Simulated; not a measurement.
Fluorite SrF2: smallest direct gap on the k points sampled by level of theory

No measured value is used here.

**Question.** Put these levels in order of the smallest direct gap on the k points sampled that they give for fluorite SrF2, smallest first: G0W0@HSE06, HSE06+SOC, LDA+SOC, r²SCAN+SOC.

**Answer.** LDA+SOC (6.64 eV), r²SCAN+SOC (7.65 eV), HSE06+SOC (9.06 eV), G0W0@HSE06 (11.73 eV)

At these levels the smallest gap is indirect and lower: r²SCAN+SOC 7.57, HSE06+SOC 8.99, LDA+SOC 6.57, G0W0@HSE06 11.62 eV. Computed values are for a static lattice. Spin–orbit coupling is included only where a level's name says +SOC; with heavier elements it mostly lowers gaps and can invert bands.  G0W0@HSE06: GW on a hybrid start was not checked against another program. Values are at the measured cell. Cutoffs and k meshes differ between the levels. The program's density-functional and Hartree–Fock values are scalar-relativistic unless marked +SOC, with PAW data made under PBE.
